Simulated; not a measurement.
Start from LaP in the CsCl type structure (space group Pm-3m, No. 221; a = 3.641 Å; a hypothetical phase, not in the database extracts checked; relaxed with 0.1 eV smearing). Axes: x, y, z lie along the cube axes.

Computed with PBE (plane waves to 420 eV, PAW, spin-orbit coupling left out).

Strains are applied to the cell and any free atomic positions relax.

One change was made to it. Results:

The energy goes up by 31 meV/atom; the pressure goes from zero to -4.9 GPa.

Question: What was done to the base?
(A) strain tensor (xx, yy, zz, yz, xz, xy) = (+1.63, +0.12, −0.23, +0.92, −1.16, +0.11) %
(B) isotropic strain +2.92 %
(C) isotropic strain +2.59 %

Answer: C, isotropic strain +2.59 %. For comparison, the energy relative to the base in the other runs: isotropic strain +2.92 % gives +39 meV/atom; strain tensor (xx, yy, zz, yz, xz, xy) = (+1.63, +0.12, −0.23, +0.92, −1.16, +0.11) % gives +1.5 meV/atom.

No phonon test of stability was made. The final runs are not spin-polarised.

The program is a quantum-chemistry and plane-wave code.
